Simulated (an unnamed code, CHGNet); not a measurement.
**LiCl (rock salt), {111} plane, cut in the gap of 1.49 Å between Cl and Li layers, slip along 1/2<110>**

One fault in a tilted periodic cell of 12 layers (17.840 Å high, held); atoms relax along the normal alone, which with the held height raises the peaks somewhat. Slip vector 3.642 Å long. Levels: PBE (unnamed code, plane waves, PAW) and the machine-learned potential CHGNet 0.3.0.

Spin-orbit coupling is left out.

```tsv
fraction of slip	CHGNet γ (mJ/m²)	PBE γ (mJ/m²)
0.000	0	0
0.083	29	…
0.167	93	113
0.250	164	198
0.333	226	267
0.417	267	311
0.500	281	…
0.583	267	311
0.667	226	267
0.750	164	198
0.833	93	113
0.917	29	…
```

Problem. Complete the blanks.

Solution. 
- 0.083, PBE γ (mJ/m²): 34
- 0.500, PBE γ (mJ/m²): 326
- 0.917, PBE γ (mJ/m²): 34

At the PBE peak CHGNet gives 86 % of the PBE energy.
